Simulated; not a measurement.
Unnamed-code run on CdGeAs2 (C2, 8 atoms in the cell): self-consistent single point.

Computed with PBE (plane waves, PAW; the unnamed code).

The change in words: lattice scaled by 0.98; kpoints.mp_grid.grid: 3 3 3 → 5 5 5. Reference geometry:
```yaml
crystal:
  lattice:
    - [-2.98485, 2.98485, 5.63805]
    - [2.98485, -2.98485, 5.63805]
    - [2.98485, 2.98485, -5.63805]
  atoms:
    - { symbol: Cd, position: [0.00443, 0.00443, 0.00000] }
    - { symbol: Cd, position: [0.75000, 0.25000, 0.50000] }
    - { symbol: Ge, position: [0.50000, 0.50000, 0.00000] }
    - { symbol: Ge, position: [0.25000, 0.75000, 0.50000] }
    - { symbol: As, position: [0.87500, 0.84600, 0.47100] }
    - { symbol: As, position: [0.15400, 0.62500, 0.02900] }
    - { symbol: As, position: [0.37500, 0.40400, 0.52900] }
    - { symbol: As, position: [0.59600, 0.12500, 0.97100] }
```

Reference input (self-consistent single point, DFT, PBE, plane waves, default PAW files): basis.ecutwfc = 420 eV; kpoints.mp_grid.grid = 3 3 3; hamiltonian.xc = pbe; hamiltonian.pseudopotentials = {kind: paw} (the program's default PAW files); scf.occupations.method = fermi_dirac; scf.occupations.width = 0.01 eV. This run's input differs from it in these lines:

Unnamed-code input:
```diff
@@ -3,14 +3,14 @@
   lattice:
-    - [-2.984850, 2.984850, 5.638050]
-    - [2.984850, -2.984850, 5.638050]
-    - [2.984850, 2.984850, -5.638050]
+    - [-2.925153, 2.925153, 5.525289]
+    - [2.925153, -2.925153, 5.525289]
+    - [2.925153, 2.925153, -5.525289]
   atoms:
-    - { symbol: Cd, position_ang: [0.000000, -0.000000, 0.049998] }
-    - { symbol: Cd, position_ang: [0.000000, 2.984850, 2.819025] }
-    - { symbol: Ge, position_ang: [0.000000, 0.000000, 5.638050] }
-    - { symbol: Ge, position_ang: [2.984850, 0.000000, 2.819025] }
-    - { symbol: As, position_ang: [1.319304, 1.492425, 7.047562] }
-    - { symbol: As, position_ang: [1.492425, -1.319304, 4.228537] }
-    - { symbol: As, position_ang: [1.665546, 1.492425, 1.409513] }
-    - { symbol: As, position_ang: [1.492425, 4.304154, -1.409513] }
+    - { symbol: Cd, position_ang: [-0.000000, 0.000000, 0.048998] }
+    - { symbol: Cd, position_ang: [0.000000, 2.925153, 2.762644] }
+    - { symbol: Ge, position_ang: [0.000000, 0.000000, 5.525289] }
+    - { symbol: Ge, position_ang: [2.925153, 0.000000, 2.762644] }
+    - { symbol: As, position_ang: [1.292918, 1.462576, 6.906611] }
+    - { symbol: As, position_ang: [1.462576, -1.292918, 4.143967] }
+    - { symbol: As, position_ang: [1.632235, 1.462576, 1.381322] }
+    - { symbol: As, position_ang: [1.462576, 4.218071, -1.381322] }
 basis:
@@ -18,3 +18,3 @@
 kpoints:
-  mp_grid: { grid: [3, 3, 3] }
+  mp_grid: { grid: [5, 5, 5] }
 hamiltonian:
```

The program printed (abridged):

```
SCF iter   1: F=—  HF=-44523.754976 eV  |F-HF|=—  |Δ(HF+E_count)|=         —  Δρ=1.16e-3  dr2=3.61e-3  ethr=1.77e-3  ⟨swp⟩=6.0  Hψ=10302  notcnv=0  defer=2
all-band conjugate gradients solve this SCF's bands
preconditioner: auto → Resta (q_TF=auto, 2.556 Å⁻¹)
SCF iter   2: F=—  HF=-44523.756309 eV  |F-HF|=—  |Δ(HF+E_count)|=   1.33e-3  Δρ=6.10e-4  dr2=8.87e-4  ethr=2.82e-6  ⟨swp⟩=2.8  Hψ=6568  notcnv=0  defer=296
   [... lines left out ...]
SCF iter   4: F=—  HF=-44523.756337 eV  |F-HF|=—  |Δ(HF+E_count)|=   1.39e-5  Δρ=7.86e-5  dr2=1.49e-5  ethr=6.59e-8  ⟨swp⟩=2.0  Hψ=4753  notcnv=0  defer=296
SCF iter   5: F=—  HF=-44523.756345 eV  |F-HF|=—  |Δ(HF+E_count)|=   7.92e-6  Δρ=2.55e-5  dr2=2.00e-6  ethr=1.16e-8  ⟨swp⟩=2.0  Hψ=4111  notcnv=0  defer=296
SCF iter   6: F=—  HF=-44523.756346 eV  |F-HF|=—  |Δ(HF+E_count)|=   1.54e-6  Δρ=1.34e-5  dr2=2.49e-7  ethr=1.56e-9  ⟨swp⟩=2.0  Hψ=4111  notcnv=0  defer=296
SCF iter   7: F=-44523.756346 eV  HF=-44523.756346 eV  |F-HF|=3.94e-8  |Δ(HF+E_count)|=   1.74e-7  Δρ=4.49e-6  dr2=3.76e-8  ethr=7.81e-11  ⟨swp⟩=8.3  Hψ=12250  notcnv=0
SCF 1 converged in 7 iterations: F = -44523.756346 eV  dr2 = 3.76e-8
Free energy (F): -44523.756346 eV
Internal energy: -44523.756323 eV  (E = F + TS)
E sigma→0 (E₀):  -44523.756335 eV
Entropy (-TS):   -0.000023 eV (-0.003 meV/atom)
Fermi energy:    9.618864 eV
--- Forces (eV/Å), atoms counted from 1 ---
  atom   1  Cd     0.00000000     0.00000000    -0.29545317
  atom   2  Cd     0.00000000     0.00000000     0.02633217
  atom   3  Ge     0.00000000     0.00000000    -0.07078654
  atom   4  Ge     0.00000000     0.00000000     0.04077282
  atom   5  As     0.12923942    -0.08384532     0.07601458
  atom   6  As     0.07709487    -0.31033863     0.07355210
  atom   7  As    -0.12923942     0.08384532     0.07601458
  atom   8  As    -0.07709487     0.31033863     0.07355210
--- Stress (GPa, compression-positive) ---
        7.219197       0.300341       0.000000
        0.300341       7.167570       0.000000
        0.000000       0.000000       6.917394
  P = ⅓ Tr σ = 7.1014 GPa (71.014 kbar)
  The stress holds the Pulay correction. Without it, at fixed plane waves, as pw.x and ABINIT print it: P = 7.0659 GPa
```

The run converged in 7 iterations. Against the reference run the free energy goes up by 35.9 meV/atom, the pressure goes from 2.83 to 7.10 GPa, the largest force goes from 0.251 to 0.328 eV/Å and the gap on the mesh goes from 0.208 to 0.085 eV.

The starting cell has typed, rounded lattice constants, without a prior relaxation at this level. Its lattice was rescaled by up to half a per cent. One atom was moved a little off its site on purpose. For this run, on top of that: lattice scaled by 0.98. With a pressure of about 7 GPa the cell is away from its equilibrium volume at this level. The unnamed code's pressure includes its estimate of the finite-basis (Pulay) stress.
